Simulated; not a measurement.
Consider an 18-atom supercell of ZrO2 in the fluorite structure (space group Fm-3m, No. 225) at its relaxed geometry.

```yaml
crystal:
  lattice:
    - [2.55794, 5.11587, 2.55794]
    - [2.55794, -5.11587, 2.55794]
    - [5.11587, 2.55794, -2.55794]
  atoms:
    - { symbol: Zr, position: [0.16667, 0.50000, 0.66667] }
    - { symbol: Zr, position: [0.00000, 0.00000, 0.00000] }
    - { symbol: Zr, position: [0.33333, 0.00000, 0.33333] }
    - { symbol: Zr, position: [0.66667, 0.00000, 0.66667] }
    - { symbol: Zr, position: [0.50000, 0.50000, 0.00000] }
    - { symbol: Zr, position: [0.83333, 0.50000, 0.33333] }
    - { symbol: O, position: [0.54167, 0.62500, 0.66667] }
    - { symbol: O, position: [0.37500, 0.12500, 0.00000] }
    - { symbol: O, position: [0.70833, 0.12500, 0.33333] }
    - { symbol: O, position: [0.04167, 0.12500, 0.66667] }
    - { symbol: O, position: [0.87500, 0.62500, 0.00000] }
    - { symbol: O, position: [0.20833, 0.62500, 0.33333] }
    - { symbol: O, position: [0.29167, 0.87500, 0.66667] }
    - { symbol: O, position: [0.12500, 0.37500, 0.00000] }
    - { symbol: O, position: [0.45833, 0.37500, 0.33333] }
    - { symbol: O, position: [0.79167, 0.37500, 0.66667] }
    - { symbol: O, position: [0.62500, 0.87500, 0.00000] }
    - { symbol: O, position: [0.95833, 0.87500, 0.33333] }
```

Level of theory: plane-wave PAW DFT at the PBE level (unnamed code 420 eV), without spin-orbit coupling.

Before the change:

```
Quantity               Result
--------------------  -------
Gap of the supercell  3.32 eV
Pressure              0.0 GPa
```

Modification: one O atom is removed, atoms relaxed at fixed cell, starting from a slightly rattled geometry.

How does this affect the gap of the supercell?

The gap of the supercell falls by 2.45 eV (3.32 eV → 0.87 eV).

What happens to the pressure?

The pressure goes from zero to 0.4 GPa.

Estimate the effect on the total moment of the cell.

The total moment of the cell amounts to 0.0 μB.

Other magnetic orders, which the real material may have, were not ruled out. In so small a cell the defect repeats every few ångströms: this is an ordered compound, not a dilute defect. Starting moments died away, wholly or in part, for O vacancy; another magnetic solution may exist. The defect cell is spin-polarised and ends with 0.0 μB. This is not the structure that ZrO2 has at room temperature and ambient pressure.
